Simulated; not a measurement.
CsCl-type AlPd (structure not from a measured cell), treated with r²SCAN (plane waves, PAW).

Run with plane-wave cutoff 560 eV, 18×18×18 k mesh, Fermi–Dirac smearing 0.05 eV, scalar-relativistic PAW data made under PBE.

Computed at the level's own relaxed cell.

Give the computed lattice constant a and bulk modulus.


- lattice constant a = 3.052 Å
- bulk modulus = 170 GPa

The run finds no gap.

Note: the relaxation could not lower the start's symmetry, so the cell can be a saddle point above a distorted one; the bulk modulus is −V dP/dV from two relaxed cells at ±2 % in volume.

Computed values are for the static lattice.

The program is a first-principles code.
